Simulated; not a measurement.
Structure of liquid or glassy (it is in mid-quench) Al₃₀O₄₈H₆ (periodic cell): The frame is taken from the quench, at a set temperature of 1350 K (mean kinetic temperature of the ramp that ends there 1596 K), run with the CHGNet potential and a short-range wall. O atoms were pushed apart under 1.9 Å during the dynamics, to hinder bonds among them. The volume is set by the preparation, not predicted. It is a model cell: composition and starting density were chosen by hand, and all elements were melted together. The stretch lasted under a few ps.

```xyz
84
Lattice="9.4843 0.0000 0.0000 0.0000 9.4843 0.0000 0.0000 0.0000 9.4843" Properties=species:S:1:pos:R:3 pbc="T T T"
Al     4.3000     8.0844     6.5935
Al     7.5131     5.4544     8.7089
Al     8.4045     8.8461     7.0599
Al     6.7032     8.4631     4.2716
Al     3.2516     3.4475     1.8552
Al     0.5750     3.7046     8.7620
Al     1.9023     7.9444     5.0544
Al     5.5992     3.7397     4.1998
Al     7.0939     6.3664     5.9882
Al     1.6828     8.3880     8.4772
Al     8.2233     7.9449     0.5639
Al     4.0119     9.0591     4.0528
Al     0.1994     6.0765     6.2747
Al     2.3272     1.0632     1.8006
Al     4.9172     4.9980     6.8347
Al     2.5100     4.1893     6.4358
Al     8.8800     0.7833     2.6671
Al     3.1304     5.5998     4.2479
Al     7.9007     1.5529     9.2472
Al     5.3467     3.3959     9.4183
Al     1.5190     1.4828     5.6621
Al     0.7954     5.4920     1.3366
Al     9.0106     6.3385     3.2475
Al     3.2589     5.6418     0.2214
Al     0.5936     3.5286     3.5631
Al     5.7169     1.2266     6.8971
Al     3.5326     1.2751     8.4896
Al     6.1701     5.9181     2.1411
Al     8.0691     1.7067     5.1013
Al     1.6814     7.9105     2.0463
O      8.5963     5.6488     4.9194
O      4.8855     2.3757     7.8206
O      6.7002     2.3601     0.5465
O      8.8553     2.3524     3.6365
O      6.2058     4.5266     8.3293
O      3.4130     4.9207     7.9036
O      1.8624     6.0796     5.2732
O      9.3248     8.6601     8.6239
O      5.5523     9.2507     2.9753
O      6.3627     4.6778     5.4549
O      7.0896     6.6500     0.5751
O      2.3434     2.1036     7.0095
O      4.4952     4.4040     1.0105
O      7.9121     0.1560     1.2467
O      4.9483     5.2651     3.4195
O      3.6972     1.7912     0.7768
O      7.9477     0.1608     3.9442
O      5.5066     6.7291     6.8092
O      9.4497     4.7069     2.5214
O      4.3750     9.3579     7.8060
O      4.4323     2.6239     3.1208
O      7.3256     1.0884     7.7239
O      1.6066     2.6531     2.2673
O      0.6913     4.4165     7.0369
O      3.8782     4.2951     5.4106
O      9.4341     0.9619     5.8808
O      2.1560     7.3151     0.3360
O      9.1017     4.9961     9.3251
O      6.7934     4.2817     2.3247
O      6.6111     2.2949     5.5372
O      7.0510     7.9775     5.8569
O      7.4685     7.1575     2.9431
O      5.2204     0.1310     5.3856
O      2.5562     5.7239     2.3084
O      1.9628     0.6020     9.2268
O      9.3506     2.1214     8.7561
O      1.8996     4.4637     0.4106
O      2.2920     8.0774     6.8230
O      3.2819     8.8759     2.4417
O      8.1059     6.3434     7.4217
O      2.3786     0.1815     4.6892
O      0.9021     0.1271     2.2583
O      4.5989     6.9825     0.9772
O      0.1996     7.9300     6.2274
O      9.4007     7.0468     1.5486
O      0.8969     7.3669     3.6593
O      3.9309     7.2546     4.7558
O      1.6916     3.1458     4.7333
H      5.8744     0.0125     2.1526
H      1.2905     1.3384     8.7546
H      4.3032     7.5664     1.7273
H      5.0139     7.6518     0.2397
H      7.5588     3.7654     2.2400
H      4.1551     1.7243     3.6202
```

Level of theory: PBE, scalar-relativistic without spin-orbit coupling (plane waves to 420 eV, PAW). Sampling: the zone centre alone; Fermi-Dirac width 0.1 eV; no spin polarisation.

Problem. What static pressure (without the ions' kinetic part) does the frame have on this sampling and cutoff?

Solution. 5.14 GPa

Problem. List the forces that the calculation returns.

Solution. 
```csv
atom,Fx,Fy,Fz
Al1,0.04,-0.46,-0.81
Al2,1.60,0.79,2.52
Al3,1.38,0.59,-1.93
Al4,1.05,2.13,-3.38
Al5,-0.19,-0.28,-0.15
Al6,0.34,0.69,-2.19
Al7,-3.43,-0.91,1.78
Al8,0.38,0.90,-0.17
Al9,-0.06,-6.46,-1.26
Al10,-1.73,0.30,-1.13
Al11,1.57,2.18,1.13
Al12,1.16,-0.05,-0.52
Al13,-0.07,-0.29,-0.14
Al14,0.08,-1.22,-0.98
Al15,3.11,-0.47,-0.17
Al16,-4.59,-2.29,1.13
Al17,-1.92,-0.26,-0.33
Al18,3.98,0.58,-2.91
Al19,-1.62,-2.11,2.29
Al20,3.43,-3.39,-1.57
Al21,1.42,0.96,-1.42
Al22,0.68,0.22,-3.79
Al23,-1.70,0.57,2.94
Al24,0.09,-0.22,0.21
Al25,-0.03,-1.02,-1.27
Al26,1.54,-0.40,-2.14
Al27,-0.14,1.61,-1.17
Al28,0.68,-0.06,0.91
Al29,1.82,-2.01,-1.73
Al30,-0.94,0.22,1.81
O31,0.49,0.88,-0.22
O32,-1.88,1.43,2.21
O33,-2.24,2.03,0.40
O34,-1.05,-0.28,-0.97
O35,-2.64,-0.53,-0.85
O36,0.86,1.11,-0.03
O37,-0.80,-2.56,2.54
O38,-1.28,-1.07,1.08
O39,-0.82,-1.92,4.27
O40,-0.52,2.45,2.70
O41,-1.64,-1.00,-1.59
O42,1.72,0.89,2.55
O43,-1.60,1.23,-0.83
O44,0.35,-0.14,-1.66
O45,-1.35,1.37,-0.92
O46,-0.22,1.67,0.38
O47,-0.71,0.19,1.70
O48,-3.72,-0.88,1.87
O49,-1.16,0.59,2.16
O50,1.04,0.12,0.97
O51,-0.59,-1.70,2.34
O52,-0.82,-4.43,-2.75
O53,2.28,-0.07,-0.73
O54,1.88,0.45,0.38
O55,0.71,0.54,0.21
O56,-1.82,-0.16,1.65
O57,0.45,-0.57,-1.19
O58,-0.88,0.08,1.80
O59,-1.57,0.48,1.48
O60,-3.24,0.26,-0.08
O61,2.04,5.25,-0.02
O62,-3.76,-0.04,1.91
O63,-1.78,-1.59,0.34
O64,-0.55,-0.14,0.99
O65,-0.88,-0.20,-1.51
O66,4.39,1.78,0.33
O67,0.40,-1.81,-1.12
O68,4.55,0.16,2.53
O69,-2.19,-0.29,-1.87
O70,1.03,0.55,-1.07
O71,0.79,0.39,0.38
O72,1.31,-0.52,-1.15
O73,2.03,1.33,-2.09
O74,-0.50,-1.56,-1.13
O75,2.37,0.19,-0.97
O76,1.72,1.97,-1.16
O77,-0.95,3.43,-0.21
O78,1.23,-0.15,3.03
H79,1.15,0.96,-2.72
H80,-0.39,-1.44,1.10
H81,-0.96,0.98,-0.06
H82,-0.93,-1.85,2.14
H83,1.78,-0.85,-0.71
H84,0.96,3.20,-1.43
```
(forces in eV/Å)
